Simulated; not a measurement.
BaS3 (P-42₁m, No. 113) was calculated with G0W0@PBEsol (plane waves, hard PAW, contour deformation, complete-basis limit).

Run with largest k mesh 4×4×6 (not extrapolated in the mesh).

Cell (measured lattice):

```yaml
crystal:
  lattice:
    - [6.87100, 0.00000, 0.00000]
    - [0.00000, 6.87100, 0.00000]
    - [0.00000, 0.00000, 4.16810]
  atoms:
    - { symbol: Ba, position: [0.00000, 0.00000, 0.00000] }
    - { symbol: Ba, position: [0.50000, 0.50000, 0.00000] }
    - { symbol: S, position: [0.00000, 0.50000, 0.20600] }
    - { symbol: S, position: [0.50000, 0.00000, 0.79400] }
    - { symbol: S, position: [0.17970, 0.32030, 0.47600] }
    - { symbol: S, position: [0.67970, 0.17970, 0.52400] }
    - { symbol: S, position: [0.32030, 0.82030, 0.52400] }
    - { symbol: S, position: [0.82030, 0.67970, 0.47600] }
```

**Question.** Predict the band gap.

**Answer.** 
* **band gap**: 2.68 eV

Note: cell and atoms aren't relaxed at this level; the gap holds a correction of +0.18 eV to the complete basis.

Spin–orbit coupling is not included.

Static lattice: no zero-point or thermal effects.

It cost about 7 core-hours (a rough figure) of CPU time.
